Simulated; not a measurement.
Related cells compared by their Bader charge of Cu.

Cell A: a cell of composition Al131Cu, 2.65 g/cm³, an Al bicrystal with Cu near a tilt grain boundary, with a, b and their angle held at those of Al (fcc, Fm-3m); spin state with PBE: run without spin, k-point mesh 5×3×2.
```
CELL_PARAMETERS angstrom
      8.08222     0.00000     0.00000
      0.00000    12.77030     0.47467
      0.00000     0.85440    21.86621
ATOMIC_POSITIONS crystal
  Cu 0.00000 0.60429 0.12156
  Al 0.00000 0.30666 0.05581
  Al 0.00000 0.98657 0.00150
  Al 0.19968 0.48193 0.06789
  Al 0.23601 0.15319 0.00298
  Al 0.25104 0.73844 0.13704
  Al 0.25490 0.66416 0.99598
  Al 0.26404 0.25571 0.12650
  Al 0.25027 0.94603 0.08026
  Al 0.00000 0.39926 0.16465
  Al 0.00000 0.10142 0.10361
  Al 0.00000 0.78475 0.06015
  Al 0.00000 0.48133 0.28261
  Al 0.00000 0.18949 0.21594
  Al 0.00000 0.89304 0.16678
  Al 0.24923 0.33421 0.24823
  Al 0.25124 0.04436 0.18976
  Al 0.24950 0.62686 0.31255
  Al 0.25073 0.53981 0.19306
  Al 0.24959 0.12545 0.30569
  Al 0.25016 0.83151 0.25182
  Al 0.00000 0.27193 0.33438
  Al 0.00000 0.97956 0.27871
  Al 0.00000 0.68603 0.22613
  Al 0.00000 0.35906 0.45105
  Al 0.00000 0.06104 0.39135
  Al 0.00000 0.77015 0.34336
  Al 0.25035 0.21414 0.42088
  Al 0.25053 0.91467 0.36816
  Al 0.24870 0.51100 0.48810
  Al 0.25039 0.42130 0.36804
  Al 0.24967 0.00593 0.47875
  Al 0.24960 0.70849 0.43534
  Al 0.00000 0.15641 0.49901
  Al 0.00000 0.84691 0.45959
  Al 0.00000 0.56815 0.40251
  Al 0.00000 0.59391 0.90674
  Al 0.00000 0.29623 0.94168
  Al 0.25746 0.44874 0.94293
  Al 0.24926 0.75038 0.86501
  Al 0.25414 0.25627 0.86816
  Al 0.24934 0.94930 0.92223
  Al 0.00000 0.41798 0.83841
  Al 0.00000 0.10496 0.89600
  Al 0.00000 0.79403 0.94302
  Al 0.00000 0.52901 0.71809
  Al 0.00000 0.21922 0.78214
  Al 0.00000 0.90746 0.83373
  Al 0.25163 0.37385 0.75270
  Al 0.24817 0.06374 0.80893
  Al 0.25066 0.67654 0.68305
  Al 0.25139 0.56246 0.81186
  Al 0.24979 0.18151 0.69476
  Al 0.24992 0.86379 0.74714
  Al 0.00000 0.33181 0.66783
  Al 0.00000 0.02090 0.72348
  Al 0.00000 0.71164 0.77816
  Al 0.00000 0.43567 0.55942
  Al 0.00000 0.14276 0.61645
  Al 0.00000 0.82198 0.65843
  Al 0.25126 0.27978 0.55890
  Al 0.25006 0.98601 0.63684
  Al 0.25045 0.48707 0.63242
  Al 0.24989 0.79500 0.55679
  Al 0.00000 0.95720 0.55838
  Al 0.00000 0.64288 0.58439
  Al 0.50000 0.58903 0.09634
  Al 0.50000 0.39010 0.04435
  Al 0.50000 0.99408 0.00019
  Al 0.80032 0.48193 0.06789
  Al 0.76399 0.15319 0.00298
  Al 0.74896 0.73844 0.13704
  Al 0.74510 0.66416 0.99598
  Al 0.73596 0.25571 0.12650
  Al 0.74973 0.94603 0.08026
  Al 0.50000 0.39792 0.16609
  Al 0.50000 0.11204 0.09703
  Al 0.50000 0.79540 0.05924
  Al 0.50000 0.48211 0.28272
  Al 0.50000 0.18747 0.21809
  Al 0.50000 0.89660 0.16631
  Al 0.75077 0.33421 0.24823
  Al 0.74876 0.04436 0.18976
  Al 0.75050 0.62686 0.31255
  Al 0.74927 0.53981 0.19306
  Al 0.75041 0.12545 0.30569
  Al 0.74984 0.83151 0.25182
  Al 0.50000 0.27231 0.33430
  Al 0.50000 0.97877 0.27933
  Al 0.50000 0.68463 0.22264
  Al 0.50000 0.35897 0.45103
  Al 0.50000 0.06221 0.39143
  Al 0.50000 0.76892 0.34187
  Al 0.74965 0.21414 0.42088
  Al 0.74947 0.91467 0.36816
  Al 0.75130 0.51100 0.48810
  Al 0.74961 0.42130 0.36804
  Al 0.75033 0.00593 0.47875
  Al 0.75040 0.70849 0.43534
  Al 0.50000 0.15648 0.49905
  Al 0.50000 0.84459 0.45990
  Al 0.50000 0.56862 0.40339
  Al 0.50000 0.59784 0.90554
  Al 0.50000 0.27521 0.95274
  Al 0.74254 0.44874 0.94293
  Al 0.75074 0.75038 0.86501
  Al 0.74586 0.25627 0.86816
  Al 0.75066 0.94930 0.92223
  Al 0.50000 0.41222 0.84455
  Al 0.50000 0.10024 0.89171
  Al 0.50000 0.79820 0.94192
  Al 0.50000 0.52665 0.72016
  Al 0.50000 0.21889 0.78054
  Al 0.50000 0.90691 0.83255
  Al 0.74837 0.37385 0.75270
  Al 0.75183 0.06374 0.80893
  Al 0.74934 0.67654 0.68305
  Al 0.74861 0.56246 0.81186
  Al 0.75021 0.18151 0.69476
  Al 0.75008 0.86379 0.74714
  Al 0.50000 0.33159 0.66642
  Al 0.50000 0.02083 0.72360
  Al 0.50000 0.71135 0.77806
  Al 0.50000 0.43825 0.55851
  Al 0.50000 0.14188 0.61642
  Al 0.50000 0.82274 0.65890
  Al 0.74874 0.27978 0.55890
  Al 0.74994 0.98601 0.63684
  Al 0.74955 0.48707 0.63242
  Al 0.75011 0.79500 0.55679
  Al 0.50000 0.95649 0.55818
  Al 0.50000 0.64348 0.58638
```

Cell B: a cell of composition Al130Cu, 2.64 g/cm³, an Al bicrystal with Cu near a tilt grain boundary, with a, b and their angle held at those of Al (fcc, Fm-3m); spin state with PBE: run without spin, k-point mesh 5×3×2.
```
Al130Cu
1.0
    8.08222     0.00000     0.00000
    0.00000    12.76922     0.50277
    0.00000     0.90499    21.78800
Cu Al
1 130
Direct
  0.00000   0.60510   0.11738
  0.00000   0.30248   0.05770
  0.00000   0.98515   0.00137
  0.19372   0.46685   0.07678
  0.24047   0.14959   0.00172
  0.24876   0.73874   0.13856
  0.25055   0.65476   0.00144
  0.26098   0.25011   0.12630
  0.24970   0.94434   0.08082
  0.00000   0.09767   0.10320
  0.00000   0.78692   0.06059
  0.00000   0.47698   0.27990
  0.00000   0.19452   0.21216
  0.00000   0.89204   0.16825
  0.24578   0.33417   0.24303
  0.25122   0.04295   0.19005
  0.25019   0.62437   0.31221
  0.24014   0.53620   0.19236
  0.24946   0.12548   0.30480
  0.24933   0.83016   0.25329
  0.00000   0.27127   0.33189
  0.00000   0.98029   0.27864
  0.00000   0.68388   0.22578
  0.00000   0.35863   0.44962
  0.00000   0.06005   0.39128
  0.00000   0.76822   0.34359
  0.25084   0.21395   0.41967
  0.25112   0.91347   0.36900
  0.24768   0.50574   0.48622
  0.25184   0.41955   0.36598
  0.24990   0.00547   0.47877
  0.24928   0.70576   0.43671
  0.00000   0.15721   0.49839
  0.00000   0.84431   0.46038
  0.00000   0.56584   0.40043
  0.00000   0.59759   0.90567
  0.00000   0.29026   0.94322
  0.23791   0.44851   0.94024
  0.25077   0.75022   0.86550
  0.25961   0.25844   0.87146
  0.25056   0.94708   0.92277
  0.00000   0.41722   0.83893
  0.00000   0.10337   0.89564
  0.00000   0.79333   0.94338
  0.00000   0.52933   0.71814
  0.00000   0.22103   0.78391
  0.00000   0.90723   0.83382
  0.25222   0.37446   0.75360
  0.25021   0.06540   0.81031
  0.25023   0.67685   0.68237
  0.25142   0.56280   0.81196
  0.24963   0.18338   0.69537
  0.25017   0.86508   0.74754
  0.00000   0.33308   0.66856
  0.00000   0.02349   0.72438
  0.00000   0.71210   0.77773
  0.00000   0.43467   0.55909
  0.00000   0.14520   0.61633
  0.00000   0.82268   0.65852
  0.25187   0.28007   0.55757
  0.24998   0.98856   0.63738
  0.25026   0.48761   0.63216
  0.24953   0.79669   0.55789
  0.00000   0.95825   0.55866
  0.00000   0.64332   0.58176
  0.50000   0.59946   0.10852
  0.50000   0.47528   0.01669
  0.50000   0.98886   0.00092
  0.80628   0.46685   0.07678
  0.75953   0.14959   0.00172
  0.75124   0.73874   0.13856
  0.74945   0.65476   0.00144
  0.73902   0.25011   0.12630
  0.75030   0.94434   0.08082
  0.50000   0.39555   0.15140
  0.50000   0.11183   0.09597
  0.50000   0.79527   0.06034
  0.50000   0.47786   0.27656
  0.50000   0.18844   0.21660
  0.50000   0.89571   0.16766
  0.75422   0.33417   0.24303
  0.74878   0.04295   0.19005
  0.74981   0.62437   0.31221
  0.75986   0.53620   0.19236
  0.75054   0.12548   0.30480
  0.75067   0.83016   0.25329
  0.50000   0.27257   0.33115
  0.50000   0.97745   0.28007
  0.50000   0.68373   0.22495
  0.50000   0.35791   0.45022
  0.50000   0.06263   0.39073
  0.50000   0.76730   0.34350
  0.74916   0.21395   0.41967
  0.74888   0.91347   0.36900
  0.75232   0.50574   0.48622
  0.74816   0.41955   0.36598
  0.75010   0.00547   0.47877
  0.75072   0.70576   0.43671
  0.50000   0.15669   0.49861
  0.50000   0.84169   0.46179
  0.50000   0.56589   0.40198
  0.50000   0.59690   0.90470
  0.50000   0.28761   0.96579
  0.76209   0.44851   0.94024
  0.74923   0.75022   0.86550
  0.74039   0.25844   0.87146
  0.74944   0.94708   0.92277
  0.50000   0.41185   0.84612
  0.50000   0.10672   0.89683
  0.50000   0.79343   0.94341
  0.50000   0.52686   0.72066
  0.50000   0.21980   0.78207
  0.50000   0.90920   0.83423
  0.74778   0.37446   0.75360
  0.74979   0.06540   0.81031
  0.74977   0.67685   0.68237
  0.74858   0.56280   0.81196
  0.75037   0.18338   0.69537
  0.74983   0.86508   0.74754
  0.50000   0.33289   0.66681
  0.50000   0.02255   0.72445
  0.50000   0.71336   0.77711
  0.50000   0.43884   0.55812
  0.50000   0.14420   0.61667
  0.50000   0.82333   0.65932
  0.74813   0.28007   0.55757
  0.75002   0.98856   0.63738
  0.74974   0.48761   0.63216
  0.75047   0.79669   0.55789
  0.50000   0.95711   0.55891
  0.50000   0.64497   0.58453
```

Computed with an electronic-structure code (plane waves, PAW), the program's default PAW set, cutoff 420 eV. The structures are at rest with PBE, within the held lattices. Neutral cells; Fermi-Dirac smearing of at most 0.10 eV in the solids, energies taken to zero width. Larger cells are relaxed from a start prepared with the learned potential CHGNet, on a coarser mesh till forces fall under 0.03 eV/Å, which some starts already meet. Cells are local rest points, mostly with their start's symmetry. No correction for cell size. A dispersion term ran beside these levels; it doesn't touch the electrons. Electrons of density maxima off the nuclei are shared among the atoms. Mean over the atoms, with the range where they differ; positive means electrons lost.

Task: What does PBE give for the Bader charge of Cu of each cell (e)?

Result: 
```json
[
 {"cell": "A", "PBE": "-1.31"},
 {"cell": "B", "PBE": "-1.20"}
]
```

With PBE the value of B exceeds that of A by 0.11 e.

The program is an electronic-structure code.
